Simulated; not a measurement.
# TaSi2, point defects

Consider an 18-atom supercell of TaSi2 (space group P6_222, No. 180; a = 4.759 Å, c = 6.561 Å) at its relaxed geometry.

One neutral defect a cell, atoms relaxed at fixed cell.

All numbers come from PBEsol (plane waves to 420 eV, PAW, no spin-orbit coupling).

```tsv
case	pressure	largest displacement of a host atom from its site in the perfect cell
perfect supercell	0.0 GPa	–
Ta on a Si site (antisite)	6.3 GPa	0.12 Å
Ta vacancy	-3.2 GPa	0.15 Å
Si vacancy, unshaken start	-1.5 GPa	0.13 Å
Si interstitial (started 1.71 Å from the nearest host atom)	14.6 GPa	0.66 Å
W on a Ta site	-2.3 GPa	0.02 Å
```

The cell is small, so the values are those of an ordered compound at a high defect concentration; dilute-limit values will differ. The Si vacancy started from the unshaken host sites, in a supercell that leaves it no symmetry; the other defects started slightly shaken. All final runs are without spin polarisation. An odd electron count without spin: Ta7Si11, Ta5Si12 and Ta5WSi12.

The program is a first-principles code.
